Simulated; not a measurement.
# K3Sb under a change: tensor shear ε_xz = +0.40 %

The parent structure is K3Sb (space group P6_3/mmc, No. 194; a = 6.0148 Å, c = 10.6768 Å). Axes: x lies along a and z along c of the hexagonal cell.

Now apply this change: a pure shear with ε_xz = ε_zx = 0.0040; the atoms relax in the strained cell.

All numbers come from PBEsol, PAW, 420 eV (spin-orbit coupling left out). Settings: 9×9×5 k-points, 0.05 eV Fermi–Dirac smearing.

The volume per atom remains 41.81 Å³ and the shortest interatomic distance stays 3.473 Å. The energy is nearly the same and the pressure (mean of the normal stresses, compression positive) remains 0.00 GPa. The band gap stays 0.43 eV and the gap character is indirect, Y → Γ. The smallest direct gap stays 0.46 eV and the electron mass goes from 0.091 mₑ along c, 0.13 mₑ across (at Γ) to 0.091 mₑ along z, 0.13 mₑ across (at Γ). The stress (xx, yy, zz, yz, xz, xy; compression positive) is (0.00, 0.00, 0.00, 0.00, -0.04, 0.00) GPa.

With Sb present, leaving out spin-orbit coupling can change the band edges. Effective masses come from finite differences of ±0.01 Å⁻¹. No phonon test of stability was made. Labels are those of the standard path for the cell's own space group.
